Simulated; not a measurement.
Results of dielectric-dependent PBEsol hybrid (PAW) for AlZnNO (model structure, started from the AlSiCN type, P3m1, No. 156, 4 atoms in the cell).

Run with plane-wave cutoff 460 eV, 9×9×6 k mesh (along the axes of the cell as run), Fermi–Dirac smearing 0.01 eV, exact-exchange fraction 0.222 as found, scalar-relativistic PAW data made under PBE.

Cell (relaxed with PBEsol):

```xyz
4
Lattice="3.1384 0.0000 0.0000 -1.5692 2.7179 0.0000 0.0000 0.0000 5.1453" Properties=species:S:1:pos:R:3 pbc="T T T"
Al     0.0000     1.8119     2.5973
Zn     1.5692     0.9060     5.0805
O      0.0000     1.8119     0.7765
N      1.5692     0.9060     3.1226
```

Estimate the band gap that the calculation returns.


- band gap: 4.21 eV (on the SCF k mesh)

Note: the relaxation could raise the start's symmetry but not lower it, so the cell can be a saddle point; cell and atoms aren't relaxed at this level (largest force component 0.19 eV/Å, pressure -3.2 GPa).

Cost on a shared machine: about 3 core-minutes (a rough figure).

A model structure was made by putting elements into a prototype or built by hand; it is no filed structure, need not be a known phase, and can be a saddle point held by its symmetry.
